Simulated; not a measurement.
AlAs in the zinc blende structure: three-phonon plus isotope scattering at 300 K, which omits the four-phonon, boundary and defect scattering of a real crystal, from the program (plane waves, PAW) with several functionals, beside measured values. Phonon and k meshes: LDA 6×6×6 / 6×6×6; PBEsol 6×6×6 / 6×6×6; PBE 6×6×6 / 6×6×6. Dynamical quadrupoles are not included in the interpolation of the phonons between the solved wave vectors. Unless called populations, κ holds the coherence term between modes besides the Boltzmann populations. Scattering mesh 15×15×15. Misses against the measured value stand in brackets.

| quantity | LDA | PBEsol | PBE | measured |
|---|---|---|---|---|
| lattice thermal conductivity (W/(m K)) | 90.0 (-8 %) | 83.7 (-15 %) | 88.6 (-10 %) | 98 |

Static volumes: LDA 22.30, PBEsol 22.84, PBE 23.50 Å³/atom. The lattice thermal conductivity does not move one way with the volume in this order; LDA lies closest to the measured value, and PBE is low by 10 %.

These misses hold whatever the vibrational approximation and the meshes add; that part was not separated from the functional's.

Measured values: Cormac Toher, Corey Oses, Jose J. Plata et al., Physical Review Materials (2017), arXiv:1611.05714.

The PAW data sets were generated under PBE and serve the other functionals too.

The program is a quantum-chemistry and plane-wave code.
